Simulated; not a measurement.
Structures of equal composition on the (100) surface of germanium: 1 pair of surface atoms bonded, C on one of 2 surface atoms, no caps; 1 pair of surface atoms bonded, C on one of 2 atoms under the surface, no caps. The slabs share one bottom face, and each structure is named by its start. These are constructed structures in small cells; real faces may alloy, dewet or reconstruct in larger ones, and not all known structures of the face are among them. C takes the place of a Ge atom. Slabs of 20 Ge sites per 2x1 cell before the exchange, Fermi-Dirac smearing of 0.025 eV. Bottom of the slabs: built like the top, H on every dangling bond, free. Relaxed from the named starts with such symmetry as they have, on meshes of like density; energies extrapolated to zero smearing; spin only where a row says so; no spin-orbit coupling, no U. Brackets mark spin-polarised runs, whose order is one that fits the cell. Where a second, spin-polarised start was run, the lower counts.

Calculation: PBE (plane waves to 420 eV, PAW).

Problem. Rank these by energy per 1x1 cell (lowest first), as PBE gives it.

Solution. 1 pair of surface atoms bonded, C on one of 2 surface atoms, no caps (0.000 eV), 1 pair of surface atoms bonded, C on one of 2 atoms under the surface, no caps (0.044 eV, a narrow gap of 0.11 eV by band count)
